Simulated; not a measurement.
Structure of amorphous Si$_{100}$ (periodic cell):

```yaml
crystal:
  lattice:
    - [12.45294, 0.37019, 0.03554]
    - [0.37019, 12.83910, -0.27699]
    - [0.03554, -0.27699, 12.40789]
  atoms:
    - { symbol: Si, position: [0.73106, 0.59290, 0.28044] }
    - { symbol: Si, position: [0.97134, 0.61242, 0.17347] }
    - { symbol: Si, position: [0.89279, 0.93233, 0.84365] }
    - { symbol: Si, position: [0.33384, 0.10764, 0.67189] }
    - { symbol: Si, position: [0.24327, 0.13389, 0.03649] }
    - { symbol: Si, position: [0.62626, 0.24203, 0.40240] }
    - { symbol: Si, position: [0.02286, 0.50565, 0.72036] }
    - { symbol: Si, position: [0.02765, 0.74404, 0.61255] }
    - { symbol: Si, position: [0.97721, 0.62297, 0.36424] }
    - { symbol: Si, position: [0.43477, 0.36008, 0.79744] }
    - { symbol: Si, position: [0.74938, 0.44474, 0.97012] }
    - { symbol: Si, position: [0.68991, 0.71561, 0.00609] }
    - { symbol: Si, position: [0.83060, 0.50120, 0.13623] }
    - { symbol: Si, position: [0.90079, 0.09028, 0.11257] }
    - { symbol: Si, position: [0.90546, 0.23507, 0.74851] }
    - { symbol: Si, position: [0.90333, 0.05515, 0.70660] }
    - { symbol: Si, position: [0.17337, 0.26152, 0.91706] }
    - { symbol: Si, position: [0.50838, 0.97129, 0.07620] }
    - { symbol: Si, position: [0.90335, 0.61918, 0.63354] }
    - { symbol: Si, position: [0.54800, 0.08095, 0.36961] }
    - { symbol: Si, position: [0.91661, 0.48249, 0.88502] }
    - { symbol: Si, position: [0.42255, 0.99186, 0.79871] }
    - { symbol: Si, position: [0.23394, 0.17281, 0.38855] }
    - { symbol: Si, position: [0.19621, 0.91032, 0.78766] }
    - { symbol: Si, position: [0.35560, 0.76392, 0.57801] }
    - { symbol: Si, position: [0.49548, 0.53682, 0.80842] }
    - { symbol: Si, position: [0.04409, 0.25086, 0.62160] }
    - { symbol: Si, position: [0.18178, 0.56939, 0.98271] }
    - { symbol: Si, position: [0.46814, 0.49443, 0.41251] }
    - { symbol: Si, position: [0.20933, 0.55783, 0.73824] }
    - { symbol: Si, position: [0.20099, 0.23708, 0.73054] }
    - { symbol: Si, position: [0.29072, 0.89457, 0.46519] }
    - { symbol: Si, position: [0.76911, 0.07108, 0.58007] }
    - { symbol: Si, position: [0.64290, 0.68178, 0.55505] }
    - { symbol: Si, position: [0.64432, 0.57567, 0.70452] }
    - { symbol: Si, position: [0.33615, 0.65072, 0.04779] }
    - { symbol: Si, position: [0.63191, 0.12209, 0.70016] }
    - { symbol: Si, position: [0.74472, 0.91632, 0.24150] }
    - { symbol: Si, position: [0.36145, 0.81802, 0.76645] }
    - { symbol: Si, position: [0.58326, 0.48546, 0.25795] }
    - { symbol: Si, position: [0.63527, 0.91718, 0.39741] }
    - { symbol: Si, position: [0.72621, 0.17908, 0.11369] }
    - { symbol: Si, position: [0.71801, 0.26442, 0.77585] }
    - { symbol: Si, position: [0.24465, 0.34447, 0.48811] }
    - { symbol: Si, position: [0.60042, 0.56123, 0.96217] }
    - { symbol: Si, position: [0.26794, 0.79303, 0.15798] }
    - { symbol: Si, position: [0.82307, 0.91828, 0.02927] }
    - { symbol: Si, position: [0.18404, 0.21839, 0.20944] }
    - { symbol: Si, position: [0.48168, 0.53299, 0.10218] }
    - { symbol: Si, position: [0.78128, 0.68728, 0.76590] }
    - { symbol: Si, position: [0.06676, 0.41143, 0.54872] }
    - { symbol: Si, position: [0.67782, 0.40142, 0.65461] }
    - { symbol: Si, position: [0.60929, 0.96102, 0.78595] }
    - { symbol: Si, position: [0.64392, 0.89144, 0.96098] }
    - { symbol: Si, position: [0.41844, 0.09246, 0.96770] }
    - { symbol: Si, position: [0.10854, 0.48146, 0.12130] }
    - { symbol: Si, position: [0.11893, 0.83994, 0.05201] }
    - { symbol: Si, position: [0.92168, 0.45235, 0.42317] }
    - { symbol: Si, position: [0.79660, 0.21166, 0.47484] }
    - { symbol: Si, position: [0.95407, 0.79431, 0.12948] }
    - { symbol: Si, position: [0.68738, 0.31905, 0.24666] }
    - { symbol: Si, position: [0.27355, 0.41269, 0.91526] }
    - { symbol: Si, position: [0.20692, 0.98409, 0.61548] }
    - { symbol: Si, position: [0.98737, 0.24308, 0.91630] }
    - { symbol: Si, position: [0.39871, 0.90769, 0.21148] }
    - { symbol: Si, position: [0.05934, 0.70772, 0.92795] }
    - { symbol: Si, position: [0.62290, 0.05369, 0.19175] }
    - { symbol: Si, position: [0.48925, 0.26265, 0.95580] }
    - { symbol: Si, position: [0.28666, 0.46963, 0.36475] }
    - { symbol: Si, position: [0.53969, 0.35724, 0.53029] }
    - { symbol: Si, position: [0.28207, 0.38714, 0.67518] }
    - { symbol: Si, position: [0.47643, 0.22802, 0.64807] }
    - { symbol: Si, position: [0.15473, 0.99126, 0.96212] }
    - { symbol: Si, position: [0.81076, 0.61572, 0.46222] }
    - { symbol: Si, position: [0.02760, 0.99943, 0.57129] }
    - { symbol: Si, position: [0.90930, 0.99594, 0.26976] }
    - { symbol: Si, position: [0.07005, 0.13750, 0.47116] }
    - { symbol: Si, position: [0.25193, 0.38485, 0.19862] }
    - { symbol: Si, position: [0.87047, 0.66298, 0.93296] }
    - { symbol: Si, position: [0.19756, 0.78706, 0.33478] }
    - { symbol: Si, position: [0.48430, 0.67645, 0.45721] }
    - { symbol: Si, position: [0.67695, 0.74906, 0.19824] }
    - { symbol: Si, position: [0.38598, 0.38522, 0.06519] }
    - { symbol: Si, position: [0.76925, 0.89669, 0.52536] }
    - { symbol: Si, position: [0.03988, 0.82065, 0.78458] }
    - { symbol: Si, position: [0.87063, 0.36829, 0.26042] }
    - { symbol: Si, position: [0.52148, 0.79488, 0.31281] }
    - { symbol: Si, position: [0.98231, 0.06407, 0.94315] }
    - { symbol: Si, position: [0.69232, 0.82411, 0.67352] }
    - { symbol: Si, position: [0.84614, 0.36390, 0.57064] }
    - { symbol: Si, position: [0.93071, 0.15777, 0.35413] }
    - { symbol: Si, position: [0.67787, 0.27889, 0.96312] }
    - { symbol: Si, position: [0.01512, 0.84484, 0.30716] }
    - { symbol: Si, position: [0.99165, 0.23367, 0.19525] }
    - { symbol: Si, position: [0.20008, 0.66394, 0.58392] }
    - { symbol: Si, position: [0.36650, 0.02954, 0.36638] }
    - { symbol: Si, position: [0.34857, 0.65750, 0.85168] }
    - { symbol: Si, position: [0.97584, 0.38689, 0.03641] }
    - { symbol: Si, position: [0.95320, 0.85425, 0.48541] }
    - { symbol: Si, position: [0.16778, 0.62002, 0.40302] }
```

Computed with PBE, scalar-relativistic without spin-orbit coupling (plane waves to 420 eV, PAW). Neutral PBE cell, which sets geometry, pressure and energy: sampling: a 2×2×2 Γ-centred mesh; Fermi-Dirac width 0.05 eV; no spin polarisation.

A CHGNet melt-quench gave the starting glass, which DFT then relaxed. The hot cell started wider than the set density and was brought back towards it in steps. It is the lowest in DFT energy of 4 quenches. It is a model cell: composition and starting density were chosen by hand, and all elements were melted together. No dispersion term was used. Its density started from a set value of 2.35 and ended at 2.35 g/cm³. The simulated quench (nominally 58 K/ps over its main leg) is rapid and tends to freeze in more defects than a deposited or slowly cooled glass has. One small periodic cell is one sample of the glass; other quenches scatter about these values. The volume was held where the preparation left it and the shape relaxed.

**Question.** Give the pressure, the energy against reference phases and the spacing of the highest filled and lowest empty levels.

**Answer.** 
- Pressure on a 2×2×2 Γ-centred mesh: 1.22 GPa
- Largest force and stress component on that mesh (the relaxation ran on one k-point at (1/4, 1/4, 1/4)): 0.14 eV/Å and 1.4 GPa
- Energy relative to silicon (lowest mix at this level among the phases computed, not always the ambient ones): 0.276 eV/atom
- Gap on a 2×2×2 Γ-centred mesh (PBE): within the smearing (under twice its width)

**Question.** At PBE and the zone centre, how localised are the states just below and above the Fermi level (participation number: the atoms over which a state spreads)?

**Answer.** The highest filled state is spread over 59.0 atoms' worth, largest on Si90, with weights by element (charge in smoothed Voronoi cells) Si 1.00. The lowest empty state is spread over 46.3 atoms' worth, largest on Si1, with weights by element (charge in smoothed Voronoi cells) Si 1.00.

The levels at the Fermi energy are partly filled. A closed spacing in one fast-quenched cell at PBE doesn't show the material to be a metal.

Cut-offs for bonds: Si-Si 2.68 Å.

A PBE run started with 1 μB on atoms that lack a bond or may hold spare charge lost its moments; other starts weren't tried.
